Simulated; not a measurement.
## (SrTiO3)4/(KTaO3)4 cubic perovskite (001) superlattice on KTaO3 +2.0% (untilted, as the cell's symmetry holds it, where a distortion can lie lower; ending in P4mm with a mean c/a of 0.96, so no longer cubic)

A (001) superlattice of 4 unit cells of SrTiO3 and 4 of KTaO3 (both in the cubic perovskite type), in-plane lattice that of KTaO3 strained by +2 %; the cell holds Sr4O24Ti4K4Ta4 (untilted, as the cell's symmetry holds it, where a distortion can lie lower; ending in P4mm with a mean c/a of 0.96, so no longer cubic). Offsets are the edge of KTaO3 less that of SrTiO3.

Levels used, each named beside its values: PBE (plane waves to 420 eV, PAW); HSE06 (plane waves to 420 eV, PAW). Geometries and values that name no level are of the first. Spin–orbit coupling is left out; the runs are not spin-polarised. Its k-point mesh 9×9×2, Fermi–Dirac width 0.05 eV. HSE06 ran on meshes of its own (5×5×5); its edges and gaps are taken over the mesh and over extra points off it, mostly where PBE has its edges.

The period is 31.53 Å and the in-plane lattice vector is 4.105 Å. The strain of bulk SrTiO3 held on this lattice, in plane and along the normal is +4.28 %, then -2.31 % and the strain of bulk KTaO3 held on this lattice, in plane and along the normal comes out as +2.00 %, then -0.69 %. The slope of the mean potential energy in SrTiO3 is +3.0 MV/cm × e and the slope of the mean potential energy in KTaO3 is -2.2 MV/cm × e. The two interfaces are unlike (TiO2 meets KO at one, TaO2 meets SrO at the other), and both layers are polar, with fields in them. The offsets below are single values for the pair of interfaces, with band edges from the strained bulks without polar shifts, so the sign of an offset of a few hundredths of an eV is not sure. The valence offset, KTaO3 less SrTiO3 (PBE) comes out as -0.22 eV. The conduction offset, KTaO3 less SrTiO3 (PBE) comes out as +0.16 eV and the alignment (PBE) comes out as type I (straddling). The valence offset, KTaO3 less SrTiO3 (HSE06 edges on the PBE line-up) is -0.28 eV. The conduction offset, KTaO3 less SrTiO3 (HSE06 edges on the PBE line-up) comes out as -0.05 eV.

```yaml
crystal:
  lattice:
    - [4.10509, 0.00000, 0.00000]
    - [0.00000, 4.10509, 0.00000]
    - [0.00000, 0.00000, 31.52566]
  atoms:
    - { symbol: Sr, position: [0.00000, 0.00000, 0.00432] }
    - { symbol: O, position: [0.50000, 0.50000, 0.99844] }
    - { symbol: Ti, position: [0.50000, 0.50000, 0.06318] }
    - { symbol: O, position: [0.50000, 0.00000, 0.05988] }
    - { symbol: O, position: [0.00000, 0.50000, 0.05988] }
    - { symbol: Sr, position: [0.00000, 0.00000, 0.12607] }
    - { symbol: O, position: [0.50000, 0.50000, 0.12128] }
    - { symbol: Ti, position: [0.50000, 0.50000, 0.18613] }
    - { symbol: O, position: [0.50000, 0.00000, 0.18262] }
    - { symbol: O, position: [0.00000, 0.50000, 0.18262] }
    - { symbol: Sr, position: [0.00000, 0.00000, 0.24883] }
    - { symbol: O, position: [0.50000, 0.50000, 0.24414] }
    - { symbol: Ti, position: [0.50000, 0.50000, 0.30876] }
    - { symbol: O, position: [0.50000, 0.00000, 0.30523] }
    - { symbol: O, position: [0.00000, 0.50000, 0.30523] }
    - { symbol: Sr, position: [0.00000, 0.00000, 0.37224] }
    - { symbol: O, position: [0.50000, 0.50000, 0.36698] }
    - { symbol: Ti, position: [0.50000, 0.50000, 0.43026] }
    - { symbol: O, position: [0.50000, 0.00000, 0.42613] }
    - { symbol: O, position: [0.00000, 0.50000, 0.42613] }
    - { symbol: K, position: [0.00000, 0.00000, 0.48981] }
    - { symbol: O, position: [0.50000, 0.50000, 0.49230] }
    - { symbol: Ta, position: [0.50000, 0.50000, 0.55361] }
    - { symbol: O, position: [0.50000, 0.00000, 0.55558] }
    - { symbol: O, position: [0.00000, 0.50000, 0.55558] }
    - { symbol: K, position: [0.00000, 0.00000, 0.61783] }
    - { symbol: O, position: [0.50000, 0.50000, 0.61954] }
    - { symbol: Ta, position: [0.50000, 0.50000, 0.68083] }
    - { symbol: O, position: [0.50000, 0.00000, 0.68284] }
    - { symbol: O, position: [0.00000, 0.50000, 0.68284] }
    - { symbol: K, position: [0.00000, 0.00000, 0.74502] }
    - { symbol: O, position: [0.50000, 0.50000, 0.74677] }
    - { symbol: Ta, position: [0.50000, 0.50000, 0.80813] }
    - { symbol: O, position: [0.50000, 0.00000, 0.81009] }
    - { symbol: O, position: [0.00000, 0.50000, 0.81009] }
    - { symbol: K, position: [0.00000, 0.00000, 0.87154] }
    - { symbol: O, position: [0.50000, 0.50000, 0.87396] }
    - { symbol: Ta, position: [0.50000, 0.50000, 0.93611] }
    - { symbol: O, position: [0.50000, 0.00000, 0.93872] }
    - { symbol: O, position: [0.00000, 0.50000, 0.93872] }
```
